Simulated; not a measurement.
Here is the system:

```
CELL_PARAMETERS angstrom
      4.53455    -0.01859     0.00000
     -2.28338     3.93633     0.00000
      0.00000     0.00000     5.04146
ATOMIC_POSITIONS crystal
  Se 0.21861 0.00090 0.83353
  Se 0.00045 0.21771 0.16657
  Se 0.78094 0.78139 0.49990
```

No spin polarisation.

Computed with PBE (PAW; 420 eV plane waves; spin-orbit coupling left out). Γ-centred 8×8×7 mesh, Fermi–Dirac width 0.05 eV.

Q: What band gap does the calculation give?

A: 1.28 eV.

Q: Estimate the stress (xx, yy, zz, yz, xz, xy; compression positive).

A: (-0.01, -0.01, 0.00, 0.00, 0.02, 0.02) GPa.

The cells carry an imposed strain or load. Stability against distortions was not tested. The cell was made from Se (space group P3_121, No. 152; made of chains) by this change: tensor shear ε_xy = −0.41 %. No dispersion term is included, though the crystal is made of layers, chains or molecules, so its spacings can come out too wide.
